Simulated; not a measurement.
**A computed series for BP: alloy series**

Base system: BP in the zinc blende structure (space group F-43m, No. 216; a = 4.5483 Å).

The other end (x = 1) is AuB in the zinc blende structure (space group F-43m, No. 216; a hypothetical phase, not in the database extracts checked): 15.45 Å³/atom, gap zero; this end may not be an ambient phase.

Au replaces a fraction x of P; each row is one arrangement (x, atoms in the cell, starting space group or random), fully relaxed.

The values are results of PBE (PAW; 420 eV plane waves; spin-orbit coupling left out), earlier PAW set, not measurements.

Notes on the quantities. mixing energy: to 0.01 eV only: unlike meshes or grids; against an end that may be hypothetical.

```tsv
variant	mixing energy	volume per atom
base	–	11.76 Å³
x(Au) = 0.25, 8 atoms, Pmm2	___	___
x(Au) = 0.5, 4 atoms, R3m	+0.06 eV/atom	13.26 Å³
x(Au) = 0.75, 8 atoms, Cm	___	___
```

Question: Complete the table.

Answer: 
- x(Au) = 0.25, 8 atoms, Pmm2, mixing energy: +0.10 eV/atom
- x(Au) = 0.25, 8 atoms, Pmm2, volume per atom: 12.53 Å³
- x(Au) = 0.75, 8 atoms, Cm, mixing energy: -0.04 eV/atom
- x(Au) = 0.75, 8 atoms, Cm, volume per atom: 13.62 Å³

These are small ordered cells, not random alloys; other orderings at the same x differ. Stability against distortions was not tested. The final runs are not spin-polarised. Under x(Au) = 0.75, 8 atoms, Cm the cell changed shape so far that it is another structure.
